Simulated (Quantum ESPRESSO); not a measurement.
# Converging the k-point mesh: Tl (P-3m1, 2 atoms in the cell)

```yaml
crystal:
  lattice:
    - [1.72481, -2.98746, 0.00000]
    - [1.72481, 2.98746, 0.00000]
    - [0.00000, 0.00000, 5.50344]
  atoms:
    - { symbol: Tl, position: [0.33333, 0.66667, 0.25909] }
    - { symbol: Tl, position: [0.66667, 0.33333, 0.75000] }
```

Method: PBE, SSSP 1.1.2 efficiency (PBE) pseudopotentials (plane waves; Quantum ESPRESSO).

Base settings: ecutwfc = 40 Ry; ecutrho = 320 Ry; occupations = smearing; smearing = gaussian; degauss = 0.0073499 Ry; potentials = {Tl: Tl_pbe_v1.2.uspp.F.UPF}; K_POINTS = automatic 6 6 3 0 0 0; conv_thr = 1e-10 Ry; mixing_beta = 0.5.

The second cell is the first with its lattice scaled by 0.98.

Only quantities that move along the ladder and can be compared are tabulated.

The count of work is k-points × plane waves × bands × iterations; it is no time. Core times come from one kind of shared machine, to one figure; runs under 30 s give none.

The starting cell has typed, rounded lattice constants, without a prior relaxation at this level. Its lattice was rescaled by up to half a per cent. One atom was moved a little off its site on purpose. Without a gap this mesh is coarse (it stands for a supercell whose shortest vector is 17 Å).

| K_POINTS | free energy less the last step's (meV/atom) | energy of the compressed cell less the first (meV/atom) | pressure (GPa) | largest difference of a force vector from the last step's (eV/Å) | count of work / last | core time / last (rough) |
|---|---|---|---|---|---|---|
| automatic 2 2 1 0 0 0 | 167.84 | 152.56 | 10.75 | 0.100 | 0.0031 | – |
| automatic 3 3 2 0 0 0 | 356.12 | 50.13 | 1.85 | 0.057 | 0.0083 | – |
| automatic 4 4 3 0 0 0 | 69.03 | 60.99 | 2.73 | 0.016 | 0.015 | – |
| automatic 6 6 3 0 0 0 | 19.47 | 51.56 | 1.87 | 0.033 | 0.026 | – |
| automatic 6 6 4 0 0 0 | 14.85 | 51.22 | 1.84 | 0.002 | 0.037 | – |
| automatic 8 8 4 0 0 0 | 52.27 | 59.10 | 2.56 | 0.014 | 0.049 | – |
| automatic 12 12 7 0 0 0 | 3.13 | 52.28 | 1.96 | 0.011 | 0.19 | 0.2 |
| automatic 14 14 8 0 0 0 | 3.74 | 52.51 | 1.97 | 0.010 | 0.26 | 0.3 |
| automatic 17 17 10 0 0 0 | 0.24 | 52.54 | 1.97 | 0.007 | 0.45 | 0.5 |
| automatic 24 24 13 0 0 0 | 0.00 | 52.43 | 1.97 | 0.000 | 1.0 | 1 |

Coarsest K_POINTS that holds the pressure within 0.5 GPa of the last step, with all finer ones: automatic 12 12 7 0 0 0, at 0.19 of the last step's count of work and about 0.2 of the last step's time; the step before is off by 0.59 GPa.

Coarsest K_POINTS that holds the energy of the compressed cell less the first within 2 meV/atom of the last step, with all finer ones: automatic 12 12 7 0 0 0, at 0.19 of the last step's count of work and about 0.2 of the last step's time; the step before is off by 6.7 meV/atom.

The energy difference between the two cells stays within 1 meV/atom of the last step's from automatic 12 12 7 0 0 0 on, the total only from automatic 17 17 10 0 0 0 on: much of the error is common to both cells and cancels.
